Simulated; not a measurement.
We consider MgO2H2 (P-3m1, No. 164), described by LDA (PAW).

Numerical settings: plane-wave cutoff 520 eV, 12×12×8 k mesh (along the axes of the cell as run), Fermi–Dirac smearing 0.01 eV, scalar-relativistic PAW data made under PBE.

Shape and atoms are relaxed at each volume.

The direct gap at Γ against volume; x = 100 ln(V/7.388 Å³). One gap is withheld.

```csv
V (Å³/atom),x,gap (eV)
7.093,-4.07,4.933
7.241,-2.01,4.797
7.388,0.00,4.666
7.536,1.98,4.541
7.684,3.93,?
```

**Question.** Fit a straight line to the rows shown, give the volume deformation potential and predict the withheld gap.

**Answer.** Means of the 4 rows: x̄ = -1.025, ȳ = 4.7343 eV. Σ(x − x̄)(y − ȳ) = -1.3177 and Σ(x − x̄)² = 20.323, so the slope is -0.0648 eV per unit of x, and dE_g/d ln V = -6.5 eV. At x = 3.93: 4.7343 + (-0.0648) × (3.93 − (-1.025)) = 4.413 eV. The run gives 4.419 eV, 0.006 eV above the line, as the curve bends the same way over all rows.

Note: the relaxed volume, 7.388 Å³/atom, lies well below the published cell's 8.197 Å³/atom; the bulk modulus comes from volumes at which shape and atoms were relaxed.
